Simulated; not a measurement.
# HgTe (P3₂21, No. 154; start mp-1071269; the cinnabar-type high-pressure phase, relaxed at zero pressure): volume per atom by level of theory

No measured value is used here.

```
level (code)         value (Å³/atom)
-------------------  ---------------
LDA                   28.59
PBE                   33.67
PBEsol                    …
PBE-D3(BJ)            30.26
PBE-D4                30.22
```

Some entries are withheld; supply them.


- PBEsol, value (Å³/atom): 29.85

Density-functional levels without +SOC have no spin–orbit coupling. LDA, PBE, PBEsol, PBE-D3(BJ), PBE-D4: the relaxation could not lower the start's symmetry, so the cell can be a saddle point above a distorted one. The program's density-functional and Hartree–Fock values are scalar-relativistic unless marked +SOC, with PAW data made under PBE.

A start named mp-… is a Materials Project structure.
